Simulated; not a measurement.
AlN under load (space group P6_3mc), the program with r2SCAN with spin-orbit coupling, rigid bands. Condition of this run: biaxial stress xx = yy = -2 GPa (compression positive) (the target of the relaxation). Band gap 4.78 eV, N_c = 4.44e18 cm⁻³ and N_v = 5.53e19 cm⁻³ at 300 K, conductivity masses along z (a = (3.12, 0.00, 0.00) Å; b = (-1.56, 2.70, 0.00) Å; c = (0.00, 0.00, 4.97) Å) of 0.308 mₑ (electrons) and 0.393 mₑ (holes). Take k_BT = 0.02585 eV.

Question: A film of it is 2 nm thick, with its normal along the direction named. Estimate the confinement energies in an infinite well.

Answer: ħ²π²/(2m t²) = 0.376 eV·nm²/(m/mₑ × t²) gives 305 meV for electrons and 239 meV for holes, so the gap would widen to about 5.32 eV. Finite barriers and nonparabolic bands lower this, and with several valleys or bands the heaviest mass along the normal sets the lowest level, not this average.

Question: What thermal injection velocity √(2k_BT/πm) limits a ballistic channel along the direction named?

Answer: 9.69e6 cm/s for electrons and 8.58e6 cm/s for holes, a ratio of √(m_h/m_e) = 1.13, for dilute carriers.

Question: Find the intrinsic carrier density and the intrinsic Fermi level.

Answer: n_i = √(N_c N_v) exp(−E_g/2k_BT) = 1.57e19 × exp(−92.45) = 1.1e-21 cm⁻³. The level lies (k_BT/2) ln(N_v/N_c) = 33 meV from mid-gap (positive towards the conduction band). Each 0.1 eV added to the gap lowers n_i by a factor of 6.9.

Rigid bands with the computed gap; masses take one relaxation time for all states.
